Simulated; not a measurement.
Data:

End structure of C on the 1x1 (111) surface of fcc Pt, one in a 2x2 cell, started at the site 'bridge Pt-Pt (span 2.8 Å)':

```
CELL_PARAMETERS angstrom
      5.61443     0.00000     0.00000
     -2.80721     4.86224     0.00000
      0.00000     0.00000    26.00000
ATOMIC_POSITIONS crystal
  Pt 0.16667 0.33333 0.36788
  Pt 0.16667 0.83333 0.36788
  Pt 0.66667 0.33333 0.36788
  Pt 0.66667 0.83333 0.36788
  Pt 0.33333 0.16667 0.45641
  Pt 0.33333 0.66667 0.45641
  Pt 0.83333 0.16667 0.45641
  Pt 0.83333 0.66667 0.45641
  Pt 0.00140 0.00070 0.54375
  Pt 0.99972 0.49986 0.54733
  Pt 0.49895 0.00066 0.54374
  Pt 0.49895 0.49829 0.54374
  Pt 0.15988 0.33942 0.63785
  Pt 0.15988 0.82046 0.63785
  Pt 0.67874 0.33937 0.63785
  Pt 0.66622 0.83311 0.62983
  C  0.33281 0.16640 0.67261
```

Model: 17-atom slab, 6.9 Å thick at the start under the adsorbate (thin: gaps and levels are the slab's own), 6x6x1 mesh, Fermi-Dirac 0.1 eV, dipole correction, 8 atoms held, the rest relaxed; symmetry of the start imposed; no spin, no spin-orbit, no U, no dispersion correction. At the end it is bonded to 3 Pt. In PBE it is, or lies within 0.03 eV of, the lowest of the starts that converged.

A negative adsorption energy means that the adsorbate is more stable on the surface than in its reference.

Question: What is the computed work function of the top face (PBE)?

Answer: 5.67 eV

Question: What adsorption energy against an atom of graphite does PBE give?

Answer: 0.81 eV

Question: What change of the step from the bottom to the top vacuum level, against the clean slab does PBE give?

Answer: 0.002 eV, which is zero within what this thin slab and mesh resolve

Question: Estimate the change of the work function that PBE returns for this input.

Answer: -0.008 eV, which is almost no change: its sign and size are below what this thin slab and mesh resolve
